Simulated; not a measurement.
# SiO2: Si vacancy, symmetric start

Take a 12-atom supercell of SiO$_{2}$ in the rutile structure (space group P4_2/mnm, No. 136; a = 4.236 Å, c = 2.690 Å) at its relaxed geometry as the base.

Modification: one Si atom is removed, atoms relaxed at fixed cell.

All numbers come from PBE/PAW, scalar-relativistic without spin-orbit coupling. Settings: 6×6×6 k-points, 0.01 eV Fermi–Dirac smearing.

```tsv
quantity	base	changed	shift
pressure	0.0 GPa	5.1 GPa	+5.15 GPa
energy gained by relaxation	–	0.68 eV	–
largest displacement of a host atom from its site in the perfect cell	–	0.18 Å	–
mean distance from the defect site to its nearest host atoms	1.77 Å	1.95 Å	+0.18 Å
```

Cost of the whole job for the changed cell (relaxation, final SCF and bands): very roughly 2.4 core-minutes.

Other magnetic orders, which the real material may have, were not ruled out. The cell is small, so the values are those of an ordered compound at a high defect concentration; dilute-limit values will differ. A case with no gap was solved on a k-mesh chosen for an insulator, which is coarse for it. The defect started on the symmetric site and kept its symmetry, so it may sit on a saddle. The defect cell is spin-polarised and ends with 3.8 μB, a fractional moment that hangs on the mesh and smearing.
